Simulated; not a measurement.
**What pressure 0.9 GPa does to BN**

Take BN in the wurtzite structure (space group P6_3mc, No. 186; a = 2.523 Å, c = 4.175 Å) as the base.

The change: cell and atoms relaxed at a pressure of 0.9 GPa.

Calculations: plane-wave PAW DFT at the LDA level (unnamed code 420 eV), scalar-relativistic without spin-orbit coupling. Γ-centred 15×15×8 mesh, Fermi–Dirac width 0.05 eV.

In each pair of values the base comes first, the compressed crystal second. The volume per atom shrinks only slightly (5.76 Å³ against 5.74 Å³) and the density is nearly the same (3.58 g/cm³ against 3.59 g/cm³). The c/a ratio stays 1.655 and the shortest interatomic distance is nearly the same (1.548 Å against 1.547 Å). The enthalpy H = E + PV relative to the base's energy amounts to +0.03 eV/atom and the band gap hardly moves (4.93 eV against 4.92 eV). The gap character is still indirect, Γ → K and the smallest direct gap increases by 0.01 eV to 8.30 eV. The width of the top valence band hardly moves (5.56 eV against 5.57 eV) and the electron mass goes from 0.30 mₑ along c, 0.50 mₑ across (at K) to 0.30 mₑ along c, 0.49 mₑ across (at K). The valence-band top at Γ (three highest levels, from the VBM) goes from 0.00, 0.00, -0.29 eV to 0.00, 0.00, -0.30 eV.

Final structure:

```xyz
4
Lattice="2.5213 0.0000 0.0000 -1.2607 2.1835 0.0000 0.0000 0.0000 4.1721" Properties=species:S:1:pos:R:3 pbc="T T T"
B      0.0000     1.4557     0.0013
B      1.2607     0.7278     2.0873
N      0.0000     1.4557     1.5632
N      1.2607     0.7278     3.6493
```

Load acts through the strain it causes; cell and atoms are relaxed under it. Masses are band curvatures over ±0.01 Å⁻¹ around the edge. No phonon test of stability was made.
